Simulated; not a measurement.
Consider MgS in the rock salt structure (space group Fm-3m, No. 225).

```yaml
crystal:
  lattice:
    - [0.00000, 2.60152, 2.60152]
    - [2.60152, 0.00000, 2.60152]
    - [2.60152, 2.60152, 0.00000]
  atoms:
    - { symbol: Mg, position: [0.00000, 0.00000, 0.00000] }
    - { symbol: S, position: [0.50000, 0.50000, 0.50000] }
```

Cartesian axes are those of the cell as printed.

Method: r2SCAN, PAW, cutoff 500 eV, no spin-orbit coupling.

Before the change:

| Quantity | Value |
|---|---|
| Valley order | X along ⟨100⟩ 3.46 eV; Γ 4.64 eV |

One thing is altered: tensile biaxial strain of 0.42 % in the plane normal to [111], as in epitaxy on a mismatched substrate; the out-of-plane cell vector and the atoms relax.

What happens to the valley order and out-of-plane strain?

The valley order (the lowest conduction-band minima on the path, energy above the VBM, named in the base's zone) becomes X along ⟨100⟩ 3.41 eV, the three X valleys staying equivalent by the threefold axis along [111]; Γ 4.55 eV (base: X along ⟨100⟩ 3.46 eV; Γ 4.64 eV); the out-of-plane strain is -0.21 %.

The levels and masses belong to the bands next to the band gap. No phonon test of stability was made.
